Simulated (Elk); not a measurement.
Band structure of LuIr2 (Fd-3m, 6 atoms in the cell).

```
LuIr2
1.0
    0.00000     3.68894     3.68894
    3.68894     0.00000     3.68894
    3.68894     3.68894     0.00000
Lu Ir
2 4
Cartesian
  5.53340   5.53340   5.53340
  3.68894   3.68894   3.68894
  2.76670   0.92223   2.76670
  0.92223   0.92223   0.92223
  0.92223   2.76670   2.76670
  2.76670   2.76670   0.92223
```

Level of theory: PBEsol, all-electron FP-LAPW, Elk's shipped species files, APW+lo basis with extra local orbitals in Elk.

Settings: xctype = 22; rgkmax = 7.5; swidth = 0.00499791 Ha; ngridk = 6 6 6; gmaxvr = 14 1/bohr; nxlo = 2; lorbcnd = true; rmtscf = 0.83; lmaxi = 3; maxscl = 100.

The starting cell comes from a database of computed structures (which also holds hypothetical and non-ambient phases and stackings), without a prior relaxation at this level. Its lattice was rescaled by a random factor within 2.5 % of one. Spin-orbit coupling is off. Spin polarisation is off. Values depend on the basis (sphere radii, cutoffs, local orbitals), which need not be converged.

Levels in eV from the Fermi level, bands 80 to 87:
| point | 80 | 81 | 82 | 83 | 84 | 85 | 86 | 87 |
|---|---|---|---|---|---|---|---|---|
| Γ | -0.69 | -0.68 | -0.68 | -0.11 | -0.11 | -0.11 | 1.08 | 2.50 |
| X | -2.72 | -0.73 | -0.73 | -0.61 | -0.61 | 0.42 | 0.42 | 2.86 |
| W | -1.73 | -1.59 | -1.59 | 0.03 | 0.03 | 0.89 | 0.89 | 2.55 |
| K | -2.05 | -1.29 | -1.21 | -0.36 | 0.06 | 0.79 | 0.86 | 2.43 |
| L | -0.88 | -0.82 | -0.34 | -0.34 | 1.03 | 1.26 | 1.26 | 1.66 |
| U | -2.05 | -1.29 | -1.21 | -0.36 | 0.06 | 0.79 | 0.86 | 2.43 |

Bands cross the Fermi level along this path, so the cell is metallic at this level.
